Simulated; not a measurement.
An input (r2SCAN (plane waves to 500 eV, PAW, without spin-orbit coupling)):

Input:
```yaml
crystal:
  lattice:
    - [3.5876251763, 0, 0]
    - [0, 3.5876251763, 0]
    - [0, 0, 10.1480350344]
  atoms:
    - { symbol: Zr, position: [0.5, 0, 0.8744995677] }
    - { symbol: Hf, position: [0, 0.5, 0.6245013327] }
    - { symbol: Hf, position: [0.5, 0, 0.3754986673] }
    - { symbol: Zr, position: [0, 0.5, 0.1255004323] }
    - { symbol: O, position: [0, 0, 0.7487195116] }
    - { symbol: O, position: [0.5, 0.5, 0.5] }
    - { symbol: O, position: [0, 0, 0.2512804884] }
    - { symbol: O, position: [0.5, 0.5, 0] }
    - { symbol: O, position: [0, 0, 0.5] }
    - { symbol: O, position: [0.5, 0.5, 0.2512804884] }
    - { symbol: O, position: [0, 0, 0] }
    - { symbol: O, position: [0.5, 0.5, 0.7487195116] }
basis: { ecutwfc: 500, ecutrho_ratio: 4, xc_grid: 4, fft_grid_basis: typed }
kpoints: { mp_grid: { grid: [9, 9, 4] } }
hamiltonian:
  xc: r2scan
  dispersion: none
  pseudopotentials: { kind: paw }
scf: { occupations: { method: fermi_dirac, width: 0.05 }, convergence: { dr2_threshold: 0.0000000012 } }
output: { forces: true, stress: true }
checkpoint: { write: state.ck, write_every: 1000 }
```

Problem. Which symmetry and how many k-points will the program report, and about how many plane waves at Γ?

Solution. Space group P4/nmm (ITA 129) with 16 operations, k-points 45 of 324, and 3341 plane waves at Γ.

Each cell is one ordered arrangement of few atoms, which overstates ordering effects compared with a random alloy. Whether these cells are dynamically stable was not tested. The cell was made from ZrO2 by this change: x(Hf) = 0.5, 12 atoms, P4/nmm.
